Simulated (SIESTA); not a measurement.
A working SIESTA input for a hypothetical stack of composition WSeS (P-3m1, 12 atoms in the cell; four layers in the order WS2, WSe2, WSe2, WS2, with a wide vacuum gap between the outer WS2 layers) (DFT, LDA PW92, numerical atomic orbitals DZP, PseudoDojo LDA standard norm-conserving potentials (rewritten from UPF to PSML)):

```
# files in the folder: W.psml Se.psml S.psml (PseudoDojo LDA standard)
SystemName  WSeS
SystemLabel siesta

NumberOfAtoms                12
NumberOfSpecies              3
%block ChemicalSpeciesLabel
  1 74 W
  2 34 Se
  3 16 S
%endblock ChemicalSpeciesLabel
LatticeConstant              1.0 Ang
%block LatticeVectors
     3.254150000    0.000000000    0.000000000
    -1.627075000    2.818177000    0.000000000
     0.000000000    0.000000000   36.902330000
%endblock LatticeVectors
AtomicCoordinatesFormat      Ang
%block AtomicCoordinatesAndAtomicSpecies
    -0.000001627    1.878785606   26.502515359  1
     1.627076627    0.939391394   10.399814641  1
    -0.000001627    1.878785606    3.467342927  1
     1.627076627    0.939391394   33.434987073  1
    -0.000001627    1.878785606   35.140981789  2
     1.627076627    0.939391394    1.761348211  2
     1.627076627    0.939391394    5.173337643  2
    -0.000001627    1.878785606   31.728992357  2
    -0.000001627    1.878785606   11.948605431  3
     1.627076627    0.939391394   24.953724569  3
     1.627076627    0.939391394   28.052044196  3
    -0.000001627    1.878785606    8.850285804  3
%endblock AtomicCoordinatesAndAtomicSpecies

XC.functional                LDA
XC.authors                   PW92
PAO.BasisSize                DZP
PAO.EnergyShift              0.01 Ry
MeshCutoff                   300 Ry
%block kgrid.MonkhorstPack
    5   0   0  0.0
    0   5   0  0.0
    0   0   1  0.0
%endblock kgrid.MonkhorstPack
OccupationFunction           FD
ElectronicTemperature        10 K

MaxSCFIterations             150
SCF.Mixer.Method             Broyden
SCF.Mixer.Weight             0.1
SCF.Mixer.History            8
SCF.DM.Tolerance             1.0E-05
Diag.ParallelOverK           true
WriteForces                  true
Charge.Mulliken              end
```

The run converged in 16 iterations: free energy E − TS -22654.0293 eV; top of the valence band (on the code's own zero) -4.37 eV; gap on the k-point mesh 1.47 eV; pressure -3.79 GPa; largest force (vector length) 0.440 eV/Å. Each of these slips is then made, one at a time:

(1)
```diff
-%block kgrid.MonkhorstPack
-    5   0   0  0.0
-    0   5   0  0.0
-    0   0   1  0.0
-%endblock kgrid.MonkhorstPack
```

(2)
```diff
+PAO.SplitNorm                0.001
+PAO.SplitTailNorm            false
```

How does each altered input end?


(1) A single k-point for a small cell. The run converged in 24 iterations without an error; against the sound input the free energy goes up by 3.06 eV/atom, the pressure goes from -3.79 to 6.44 GPa and the largest force goes from 0.440 to 2.559 eV/Å.

(2) A split norm that is too small. The run converged in 30 iterations without an error; against the sound input the free energy goes up by 14.9 meV/atom, the pressure moves little (-3.79 to -3.76 GPa), the largest force goes from 0.440 to 0.400 eV/Å and the gap on the mesh goes from 1.474 to 1.492 eV. The full log also holds: “* WARNING: effective split_norm is quite small. Orbitals will be very similar.”.

The starting cell comes from a database of computed structures (which also holds hypothetical and non-ambient phases and stackings), without a prior relaxation at this level. Spin-orbit coupling is off. Values carry the incompleteness of an atom-centred basis. The pressures are averaged over the whole cell, vacuum included, so they are not those of a bulk crystal and don't measure a distance from an equilibrium volume.

Left out of this page: 3 runs of the series outside the window shown, repeating another row's setting, or not comparable.
